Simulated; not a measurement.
Adsorption energy and surface dipole of H2 on the (0001) surface of 4H silicon carbide (outer Si closed by OH, outer C by H; a constructed slab, bottom: C), one in a cell of 33 Å², started at the site 'top H', worked from the runs' numbers; total energies count from the potentials' own zero.

Host crystal: 4H silicon carbide, with a band gap (PBE, scalar-relativistic without spin-orbit coupling).

These are PBE with D3(BJ) dispersion (plane waves to 420 eV, PAW) values and carry that method's errors.

Set-up: 46 atoms, 11.4 Å thick at the start with caps and adatoms under the adsorbate (thin: gaps and levels are the slab's own); mesh 4x4x1; 0.01 eV smearing; dipole correction on; 20 atoms held, the rest relaxed; no symmetry held; no spin, no spin-orbit, no U. At the end no host atom lies within bonding distance, but the OH caps, all alike at the start, have shifted in alternating rows (host atoms move by up to 0.52 Å from the clean slab): the energy and dipole below include this rearrangement and are not those of the H2 alone. In D3-corrected PBE it is, or lies within 0.03 eV of, the lowest of the starts that converged.

| quantity | value |
|---|---|
| slab with the adsorbate | -16635.637 eV |
| clean slab, same cell and mesh | -16603.765 eV |
| reference, H2(g) | -31.747 eV |
| area of the cell | 33.16 Å² |
| change of the step from the bottom to the top vacuum level | 0.272 eV |

**Question.** What is the adsorption energy against this reference?

**Answer.** E(slab + adsorbate) − E(slab) − E(reference) = -0.13 eV, so in this state the adsorbate is more stable than in the reference, at a coverage of 3.02 a nm².

**Question.** What dipole does adsorption add to the slab along the outward normal (Helmholtz relation, ε₀ = 0.005526 e/(V·Å))?

**Answer.** p = −ε₀·A·ΔV = -0.050 e·Å = -0.24 D; its negative end points to the vacuum, which raises the vacuum level.
